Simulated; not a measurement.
**YN (model structure, started from the FeSi type, Fm-3m, No. 225, 8 atoms in the cell)**

Computed with PBEsol (plane waves, PAW).

Numerical settings: plane-wave cutoff 500 eV, 8×8×8 k mesh, Fermi–Dirac smearing 0.05 eV, scalar-relativistic PAW data made under PBE.

Cell (relaxed at this level):

Space group Fm-3m (No. 225); a = b = c = 4.8562 Å, α = β = γ = 90.00°

```
atom  site  symmetry       x       y       z
----  ----  --------  ------  ------  ------
Y       4a      m-3m  0.0000  0.0000  0.0000
N       4b      m-3m  0.5000  0.5000  0.5000
```

band gap: 0.08 eV (under three smearing widths, so not firm)

Spin–orbit coupling is not included.

Computed values are for the static lattice.

The result took about 90 core-seconds (a rough figure).

A model structure was made by putting elements into a prototype or built by hand; here it ended with the formula and space group of a phase in our tables.

The program is a code for electronic structure.
